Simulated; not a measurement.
Fe_Mg in rock-salt MgO: one set of geometries, relaxed with PBE, evaluated (PAW, plane waves to 420 eV, 500 eV under r2SCAN) with PBE, r2SCAN.

Set-up: 64-site cell; 2×2×2 shifted k-points; start: the Mg site; charged states image-corrected; no Hubbard U; finite-size errors of tenths of an eV.

| quantity | PBE | r2SCAN |
|---|---|---|
| host gap (eV) | 4.46 | (withheld) |
| neutral formation energy against bcc Fe, ferromagnetic, hcp Mg (eV) | 4.06 | (withheld) |
| largest moment on one atom at charge 0 (μB) | 3.31 | (withheld) |

Task: Given the lower rungs, what does r2SCAN give?

Result: 
- host gap (eV), r2SCAN: 5.34
- neutral formation energy against bcc Fe, ferromagnetic, hcp Mg (eV), r2SCAN: 3.63
- largest moment on one atom at charge 0 (μB), r2SCAN: 3.40

The program is a quantum-chemistry and plane-wave code.
